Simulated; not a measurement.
SnO$_{2}$ (P4_2/mnm): ε∞ = 4.543, static ε₀ = 12.02, effective LO energy 64.8 meV, hole mass 1.55 mₑ (band masses from PBEsol with spin-orbit coupling, rigid bands run with cell and atoms relaxed with PBEsol; dielectric constants and zone-centre modes from LDA on its own relaxed cell).

Question: Work out the Fröhlich coupling α = (1/ε∞ − 1/ε₀) √(m Ry/ħω_LO) and what it means for transport at 300 K.

Answer: 1/ε∞ − 1/ε₀ = 0.137 and √(m × 13.606 eV/ħω) = 18.1, so α = 2.47; in weak coupling the polaron mass is about m(1 + α/6). No mobility is given: intermediate coupling to a stiff mode, where neither simple mobility formula holds.

Model: isotropic Fröhlich coupling of one parabolic band to one effective longitudinal optical (LO) phonon, from the dielectric constants and phonon modes at the zone centre, chosen so that α equals the sum over the polar modes. Acoustic, nonpolar, intervalley and impurity scattering are left out, and they lower the mobility further; with several valleys or bands the averaged mass is a rough stand-in. Semilocal functionals tend to overestimate ε∞, which makes α low and the mobility high.
